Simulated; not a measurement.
P (model structure, started from the C4 type, I4₁32, No. 214, 4 atoms in the cell): cohesive energy by level of theory

No measured value is used here.

```csv
level (code),value (eV/atom),cell (Å³/atom)
PBE,2.89,28.38
PBEsol,3.26,27.39
PBE-D3(BJ),___,27.30
r²SCAN,2.76,26.92
```

What belongs in the gaps?


- PBE-D3(BJ), value (eV/atom): 3.12

Free atoms are spin-polarised, in the lowest state found; at levels without +SOC their spin–orbit coupling is left out.  Each level is taken at its own relaxed cell. Cutoffs differ between the levels. The program's density-functional and Hartree–Fock values are scalar-relativistic unless marked +SOC, with PAW data made under PBE.

A model structure was made by putting elements into a prototype or built by hand; it is no filed structure, need not be a known phase, and can be a saddle point held by its symmetry.
